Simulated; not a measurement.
## What tensor shear ε_xy = +1.14 % does to GaP

The reference is GaP in the zinc blende structure (space group F-43m, No. 216; a = 5.391 Å). Axes: x, y, z lie along the cube axes.

Now apply this change: a pure shear with ε_xy = ε_yx = 0.0114, atoms relaxed at fixed cell.

All numbers come from DFT with LDA, PAW potentials and a 420 eV plane-wave cutoff, no SOC. k-mesh 11×11×11 (Γ-centred); smearing 0.05 eV (Fermi–Dirac).

Space group: Imm2 (No. 44) (base F-43m (No. 216))
Shortest interatomic distance: 2.327 Å (base 2.335 Å)
Energy relative to the base (free energy F): +2.3 meV/atom
Pressure (mean of the normal stresses, compression positive): 0.01 GPa (base -0.01 GPa)
Band gap: 1.22 eV (base 1.38 eV)
Gap character: indirect, Γ → a point on the Γ–X line close to X
Valence-band top at Γ (three highest levels, from the VBM): 0.00, -0.10, -0.19 eV (base 0.00, 0.00, 0.00 eV)
Stress (xx, yy, zz, yz, xz, xy; compression positive): (0.02, 0.02, -0.01, 0.00, 0.00, -1.62) GPa

Cost of the whole job for the changed cell (relaxation, final SCF and bands): around 50 core-seconds (rough).

The cells carry an imposed strain or load. Whether these cells are dynamically stable was not tested. k-point labels follow each cell's own Brillouin zone.
